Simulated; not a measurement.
Take VN in the rock salt structure (space group Fm-3m, No. 225; a = 4.073 Å) as the base.

Structures relaxed with PBEsol (PAW; 420 eV plane waves; no SOC).

Base:

Simulated powder pattern, Co Kα, λ = 1.79026 Å (kinematic, ideal powder, no thermal factors, no anomalous dispersion; the 10 strongest lines at most, above 2 %, up to 2θ = 90°):

| 2θ (°) | I/Imax (%) | hkl |
|---|---|---|
| 44.75 | 75 | (111) |
| 52.15 | 100 | (200) |
| 76.86 | 56 | (220) |

One thing is altered: a fraction x = 0.5 of the V sites is given to Sb, ordered in a cell of 8 atoms (starting symmetry C2/m) and fully relaxed.

Starting cell:

```yaml
crystal:
  lattice:
    - [0.00000, -2.26907, -2.26907]
    - [-2.26907, -2.26907, 4.53814]
    - [-4.53814, 2.26907, -2.26907]
  atoms:
    - { symbol: N, position: [0.00000, 0.00000, 0.00000] }
    - { symbol: N, position: [0.50000, 0.00000, 0.50000] }
    - { symbol: N, position: [0.75000, 0.50000, 0.25000] }
    - { symbol: N, position: [0.25000, 0.50000, 0.75000] }
    - { symbol: V, position: [0.87500, 0.75000, 0.62500] }
    - { symbol: Sb, position: [0.37500, 0.75000, 0.12500] }
    - { symbol: Sb, position: [0.62500, 0.25000, 0.87500] }
    - { symbol: V, position: [0.12500, 0.25000, 0.37500] }
```

Problem. Where do the lines fall after the change?

Solution. 
Simulated powder pattern, Co Kα, λ = 1.79026 Å (kinematic, ideal powder, no thermal factors, no anomalous dispersion; the 10 strongest lines at most, above 2 %, up to 2θ = 90°):

```csv
2θ (°),I/Imax (%),hkl
18.20,36,(001)
36.45,41,(2 0 -2)
36.55,20,(110)
36.88,37,(002)
38.71,60,(400)
42.40,68,(111)
46.53,100,(3 1 -1)
46.72,31,(202)
67.86,23,(3 1 -3)
69.54,24,(511)
```

The indices refer to each structure's own conventional cell; one index is shown for lines that coincide. The space group is now C2/m (No. 12).

The magnetic state is the one reached from the starting moments; the real material's order can differ, and small cells can't hold many antiferromagnetic ones. These are small ordered cells, not random alloys; other orderings at the same x differ. Whether these cells are dynamically stable was not tested. Starting moments died away, wholly or in part, for x(Sb) = 0.5, 8 atoms, C2/m and the base; another magnetic solution may exist. Spin-polarised in the final run: VSbN2; the other runs are not.
